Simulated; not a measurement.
A structure of (Ga,Sc)2O3 alloy cell GaSc3O6 (corundum start) off equilibrium:

```
CELL_PARAMETERS angstrom
      2.64571    -4.58251     0.00000
      2.64445     1.52677     4.72465
     -5.29250    -3.05563     4.72734
ATOMIC_POSITIONS crystal
  Sc 0.99924 0.28464 0.14649
  Sc 0.50179 0.79087 0.63969
  Sc 0.99892 0.71143 0.85936
  Ga 0.50205 0.21115 0.34975
  Sc 0.99924 0.71536 0.35351
  Sc 0.50179 0.20913 0.86031
  Sc 0.99892 0.28857 0.64064
  Ga 0.50205 0.78885 0.15026
  O  0.83662 0.34637 0.39703
  O  0.35588 0.84521 0.91324
  O  0.14615 0.65394 0.60076
  O  0.64774 0.14426 0.10611
  O  0.79940 0.00000 0.75000
  O  0.31310 0.50000 0.25000
  O  0.21130 0.00000 0.25000
  O  0.69943 0.50000 0.75000
  O  0.35588 0.15479 0.58675
  O  0.83662 0.65363 0.10297
  O  0.64774 0.85574 0.39389
  O  0.14615 0.34606 0.89924
```

These are PBE (plane waves to 420 eV, PAW) values and carry that method's errors. Spin–orbit coupling is left out. Its k-point mesh 5×4×3, Fermi–Dirac width 0.01 eV.

Problem. What forces act on the atoms (eV/Å, in the order given), and what is the pressure?

Solution. 
| atom | Fx | Fy | Fz |
|---|---|---|---|
| Sc1 | 0.060 | -0.037 | 0.017 |
| Sc2 | -0.106 | 0.002 | -0.070 |
| Sc3 | -0.041 | -0.079 | 0.053 |
| Ga4 | -0.038 | 0.043 | 0.061 |
| Sc5 | 0.002 | -0.070 | -0.017 |
| Sc6 | 0.052 | 0.093 | 0.070 |
| Sc7 | 0.089 | -0.004 | -0.053 |
| Ga8 | -0.018 | 0.055 | -0.061 |
| O9 | 0.023 | -0.188 | 0.131 |
| O10 | 0.083 | 0.212 | -0.163 |
| O11 | 0.069 | 0.024 | -0.052 |
| O12 | 0.096 | -0.015 | 0.001 |
| O13 | 0.011 | -0.018 | 0.000 |
| O14 | -0.050 | 0.087 | 0.000 |
| O15 | -0.053 | 0.091 | 0.000 |
| O16 | -0.014 | 0.024 | 0.000 |
| O17 | -0.225 | 0.034 | 0.163 |
| O18 | 0.152 | -0.114 | -0.131 |
| O19 | -0.035 | -0.090 | -0.001 |
| O20 | -0.055 | -0.048 | 0.052 |

Pressure: -0.17 GPa.
